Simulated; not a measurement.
# GeTe (Fm-3m, No. 225, 2 atoms in the cell; start mp-2612): smallest direct gap on the k points sampled by level of theory

No measured value is used here.

| level (code) | value (eV) |
|---|---|
| dielectric-dependent PBEsol hybrid | 0.21 |
| HSE06 | 0.33 |
| PBE0 | 0.79 |
| r²SCAN0 | 0.69 |

Computed values are for a static lattice. Levels without +SOC have no spin–orbit coupling; where heavier elements are present it shifts gaps, mostly down, and can invert bands.  Values are at the PBEsol cell. Cutoffs differ between the levels. The program's density-functional and Hartree–Fock values are scalar-relativistic unless marked +SOC, with PAW data made under PBE.

This is the cubic rocksalt structure, held by symmetry. It is GeTe's high-temperature phase; at room temperature and below GeTe is rhombohedral (R3m), and its gap differs from those listed.

The program is a quantum-chemistry and plane-wave code.
